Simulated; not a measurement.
Structure of amorphous alumina (Al$_{56}$O$_{84}$) (periodic cell):

```
CELL_PARAMETERS angstrom
     11.74338    -0.09102     0.01554
     -0.09102    11.63865    -0.07543
      0.01554    -0.07543    11.33410
ATOMIC_POSITIONS crystal
  Al 0.47904 0.60041 0.81600
  Al 0.21191 0.48257 0.93409
  Al 0.12739 0.87101 0.44732
  Al 0.17931 0.23640 0.96820
  Al 0.48975 0.02655 0.95620
  Al 0.99402 0.87458 0.21526
  Al 0.31797 0.26377 0.57684
  Al 0.33714 0.19554 0.80589
  Al 0.29102 0.25897 0.31361
  Al 0.68388 0.32643 0.29772
  Al 0.77351 0.99291 0.20670
  Al 0.58492 0.14551 0.18028
  Al 0.89128 0.62807 0.52087
  Al 0.79568 0.77681 0.04142
  Al 0.16950 0.74715 0.87478
  Al 0.72750 0.54161 0.71555
  Al 0.36703 0.87230 0.40338
  Al 0.55664 0.98918 0.68532
  Al 0.84975 0.89103 0.44325
  Al 0.62451 0.54259 0.11424
  Al 0.39963 0.34847 0.06669
  Al 0.82951 0.21474 0.07916
  Al 0.73904 0.01471 0.90694
  Al 0.99258 0.44261 0.72439
  Al 0.80124 0.37149 0.56213
  Al 0.93145 0.66805 0.82841
  Al 0.86729 0.45792 0.97956
  Al 0.57564 0.77129 0.95485
  Al 0.21254 0.68204 0.25195
  Al 0.39522 0.59923 0.08974
  Al 0.03577 0.90899 0.71634
  Al 0.99268 0.55377 0.32895
  Al 0.47641 0.66034 0.34436
  Al 0.69305 0.58740 0.36958
  Al 0.51037 0.48065 0.55914
  Al 0.82210 0.26589 0.79286
  Al 0.86756 0.06693 0.66618
  Al 0.84913 0.16536 0.44345
  Al 0.25265 0.54294 0.71083
  Al 0.29073 0.98012 0.64502
  Al 0.57092 0.26223 0.68532
  Al 0.10737 0.67097 0.59999
  Al 0.03277 0.63565 0.08015
  Al 0.50288 0.12593 0.44457
  Al 0.00646 0.14827 0.26589
  Al 0.77002 0.80985 0.67625
  Al 0.62820 0.39999 0.91243
  Al 0.03782 0.38549 0.16073
  Al 0.49245 0.76829 0.63673
  Al 0.28155 0.49382 0.44314
  Al 0.19272 0.05540 0.16084
  Al 0.59220 0.87918 0.31740
  Al 0.37111 0.85198 0.12533
  Al 0.23324 0.98820 0.90308
  Al 0.08601 0.20422 0.69950
  Al 0.06603 0.33417 0.45753
  O  0.17241 0.18255 0.24801
  O  0.81826 0.21560 0.61114
  O  0.20710 0.55677 0.56243
  O  0.81328 0.10846 0.80928
  O  0.42414 0.91257 0.66861
  O  0.87326 0.91412 0.71929
  O  0.75980 0.54248 0.55553
  O  0.05275 0.01238 0.19993
  O  0.00750 0.40264 0.31851
  O  0.24275 0.85179 0.96112
  O  0.85413 0.10139 0.28777
  O  0.61427 0.37171 0.58749
  O  0.51552 0.14326 0.04709
  O  0.85707 0.87265 0.14902
  O  0.44818 0.81767 0.26724
  O  0.14529 0.45576 0.78071
  O  0.78887 0.06919 0.04820
  O  0.94019 0.51692 0.85983
  O  0.72463 0.48925 0.99882
  O  0.07961 0.82448 0.58689
  O  0.78499 0.68123 0.76282
  O  0.12412 0.36565 0.02537
  O  0.22217 0.80204 0.35041
  O  0.65390 0.27773 0.81749
  O  0.53159 0.74901 0.79861
  O  0.15996 0.27833 0.58255
  O  0.17108 0.08857 0.00987
  O  0.31006 0.12780 0.65649
  O  0.53421 0.40952 0.03256
  O  0.25521 0.95041 0.49527
  O  0.56152 0.12377 0.60121
  O  0.68506 0.47394 0.25169
  O  0.18092 0.19895 0.81793
  O  0.74256 0.90807 0.34185
  O  0.96382 0.40906 0.55642
  O  0.31128 0.97710 0.18033
  O  0.48343 0.64126 0.97238
  O  0.13941 0.62004 0.96421
  O  0.80888 0.41369 0.72298
  O  0.38708 0.28960 0.20465
  O  0.96528 0.24518 0.14806
  O  0.48243 0.88336 0.01662
  O  0.62588 0.72277 0.34146
  O  0.62046 0.99764 0.20191
  O  0.02093 0.06581 0.67417
  O  0.84243 0.30567 0.95379
  O  0.32728 0.27582 0.94907
  O  0.98961 0.88206 0.37536
  O  0.37372 0.41314 0.53816
  O  0.20858 0.68991 0.73203
  O  0.36752 0.19804 0.43862
  O  0.18562 0.94841 0.75796
  O  0.43641 0.76007 0.48556
  O  0.97767 0.28924 0.76288
  O  0.31250 0.47741 0.05806
  O  0.60399 0.50842 0.80204
  O  0.84967 0.59910 0.36163
  O  0.97796 0.61229 0.66873
  O  0.49917 0.58507 0.19724
  O  0.63551 0.86561 0.63543
  O  0.42521 0.28894 0.71840
  O  0.03613 0.63933 0.45423
  O  0.10763 0.56963 0.22013
  O  0.21025 0.37074 0.38425
  O  0.36663 0.05690 0.87286
  O  0.30487 0.71219 0.13025
  O  0.32133 0.59821 0.34027
  O  0.07250 0.76233 0.16327
  O  0.70571 0.25007 0.16252
  O  0.34299 0.52524 0.83104
  O  0.49357 0.97741 0.41098
  O  0.94854 0.49668 0.10430
  O  0.02942 0.79262 0.82635
  O  0.47331 0.60502 0.64974
  O  0.90976 0.69235 0.99239
  O  0.83155 0.77011 0.53675
  O  0.59550 0.02257 0.83764
  O  0.72074 0.86340 0.93619
  O  0.66974 0.69815 0.07083
  O  0.58015 0.20515 0.33316
  O  0.55126 0.54303 0.42734
  O  0.00056 0.19610 0.41858
  O  0.78082 0.30615 0.41443
  O  0.83862 0.02583 0.51613
```

Methods: PBE, scalar-relativistic without spin-orbit coupling; r2SCAN, scalar-relativistic without spin-orbit coupling; HSE06, scalar-relativistic without spin-orbit coupling. Neutral PBE cell, which sets geometry, pressure and energy: sampling: a 2×2×2 Γ-centred mesh; Fermi-Dirac width 0.02 eV; no spin polarisation. Exact exchange is cut at the faces of this 11 Å cell, which leaves hybrid gaps a finite-size error.

Preparation: random packing, a CHGNet melt and quench, and a DFT relaxation. O atoms were pushed apart under 1.9 Å during the dynamics, to hinder bonds among them. The hot cell started wider than the set density and was brought back towards it in steps. It is the lowest in DFT energy of 4 quenches. It is a model cell: composition and starting density were chosen by hand, and all elements were melted together. No dispersion term was used. A short ab initio anneal came between quench and relaxation. Its density started from a set value of 3.08 and ended at 3.06 g/cm³. Cooling (nominally 160 K/ps over its main leg) ran many orders faster than in experiment, which tends to leave more defects and strain. Values belong to this one cell and scatter from quench to quench. Volume and shape were free in the relaxation.

Task: Give the pressure, the energy against reference phases and the spacing of the highest filled and lowest empty levels.

Result: 
The pressure on a 2×2×2 Γ-centred mesh comes out as 0.01 GPa. The largest force and stress component on that mesh (the relaxation ran on the zone centre alone) comes out as 0.01 eV/Å and 0.0 GPa and the energy relative to corundum (lowest mix at this level among the phases computed, not always the ambient ones) comes out as 0.145 eV/atom. The level gap on a 2×2×2 Γ-centred mesh (PBE) is 3.33 eV, the level gap at the zone centre (PBE) comes out as 3.34 eV and the level gap at the zone centre (r2SCAN) is 3.96 eV. The level gap at the zone centre (HSE06) comes out as 5.02 eV and the distance between the nearest levels spread over more than a fifth of the atoms or a third of the atoms of their main element (six at least) (PBE, zone centre) is 3.73 eV.

Task: At PBE and the zone centre, how localised are the states just below and above the Fermi level (participation number: the atoms over which a state spreads)?

Result: The highest filled state is spread over 5.3 atoms' worth, largest on O99, with weights by element (charge in smoothed Voronoi cells) O 0.95, Al 0.05. The lowest empty state is spread over 121.3 atoms' worth, largest on Al18, with weights by element (charge in smoothed Voronoi cells) O 0.59, Al 0.41.

At PBE the levels at the filled edge of the gap are localised (band-tail or defect states), and the nearest spread-out levels lie 3.7 eV apart at the zone centre.

Bonds are counted up to Al-Al 2.66 Å, Al-O 2.44 Å, O-O 1.58 Å. Two cations that share two anions don't count as bonded, nor two that share one unless they lie closer than Al-Al 2.59 Å.

Added carriers, by PBE, scalar-relativistic without spin-orbit coupling on the zone centre alone. Charged cells keep the cell fixed and stand in a uniform background, with no image correction, at a width of 0.01 eV; where the count is odd the moment is locked at 1 μB, unless the neutral cell bore moments. Each starts from the undistorted neutral geometry alone. PBE's self-interaction favours spread-out carriers, so it can miss traps that a hybrid finds.

Task: What happens at PBE when the cell takes an extra electron and the atoms relax?

Result: Relaxation lowers the charged cell by 0.01 eV. The largest moves are O130 0.02 Å, Al16 0.01 Å, O124 0.01 Å, Al3 0.01 Å. The level that holds the added charge spreads over 119.3 atoms' worth, most on Al18 (weight 0.02): a carrier spread over the cell. No bond crosses its cut-off with a change of over 0.15 Å (metal-metal contacts aside). Made neutral again at that geometry, the cell lies +0.01 eV from the neutral start.

Task: What happens at PBE when the cell takes a hole and the atoms relax?

Result: Relaxation lowers the charged cell by 0.21 eV. The largest moves are O99 0.22 Å, Al34 0.16 Å, Al52 0.15 Å, O90 0.12 Å. The level that was emptied spreads over 4.1 atoms' worth, most on O99 (weight 0.43): a localised (trapped) carrier, which neighbours of that atom can share. No bond crosses its cut-off with a change of over 0.15 Å (metal-metal contacts aside). Made neutral again at that geometry, the cell lies +0.91 eV from the neutral start.
